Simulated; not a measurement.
```xyz
12
Lattice="3.6615 0.0000 0.0000 0.0000 3.6615 0.0000 0.0000 0.0000 14.9878" Properties=species:S:1:pos:R:3 pbc="T T T"
Be     0.0000     0.0000     0.0075
S      1.8308     0.0000     1.1641
Be     1.8308     1.8308     2.3226
S      0.0000     1.8308     3.4811
Be     0.0000     0.0000     4.6377
Se     1.8308     0.0000     5.9353
Be     1.8308     1.8308     7.2275
Se     0.0000     1.8308     8.5220
Be     0.0000     0.0000     9.8165
Se     1.8308     0.0000    11.1110
Be     1.8308     1.8308    12.4056
Se     0.0000     1.8308    13.6977
```

Method: PBE (plane waves to 420 eV, PAW). Scalar-relativistic, without spin–orbit coupling; PBE gaps are too small against experiment. Its k-point mesh 7×7×2, Fermi–Dirac width 0.01 eV.

### Question
This cell holds two materials in layers. Name them, and give its gap.

### Answer
A (001) superlattice of 2 double layers of BeS and 4 of BeSe (both in the zinc blende type), in-plane lattice that of BeSe; the cell holds Be6S2Se4.
```
Quantity                                                                                Value
----------------------------------------------------------------------  ---------------------
strain of bulk BeS held on this lattice, in plane and along the normal  +6.20 %, then -5.06 %
PBE gap of the superlattice over the mesh and listed points off it                    2.57 eV
```
